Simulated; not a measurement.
```xyz
20
Lattice="3.3872 0.0000 0.0000 -1.6936 2.9334 0.0000 0.0000 0.0000 27.9510" Properties=species:S:1:pos:R:3 pbc="T T T"
B      0.0000     0.0000     0.0039
As     0.0000     0.0000     2.1019
B      0.0000     3.9112     2.8030
As     0.0000     3.9112     4.8804
B      0.0000     1.9556     5.5782
As     0.0000     1.9556     7.6776
B      0.0000     3.9112     8.3808
As     0.0000     3.9112    10.4770
B      0.0000     1.9556    11.1804
As     0.0000     1.9556    13.2769
B      0.0000     3.9112    13.9802
As     0.0000     3.9112    16.0767
B      0.0000     1.9556    16.7793
As     0.0000     1.9556    18.8773
B      0.0000     3.9112    19.5783
As     0.0000     3.9112    21.6557
B      0.0000     0.0000    22.3535
As     0.0000     0.0000    24.4529
B      0.0000     3.9112    25.1561
As     0.0000     3.9112    27.2524
```

Computed with PBE (plane waves to 420 eV, PAW). Scalar-relativistic, without spin–orbit coupling; PBE gaps are too small against experiment. Its k-point mesh 9×9×2, Fermi–Dirac width 0.01 eV.

### Question
Which polytype is this, and how does it compare with the cubic form?

### Answer
BAs 10H (hchhhhhchh), stacking ACBCBCBCAC, hexagonality 80 %, space group P3m1 (a stacking that need not occur in nature); +6.6 meV/atom against 3C, layer spacing over a = 0.8252 (ideal 0.8165).
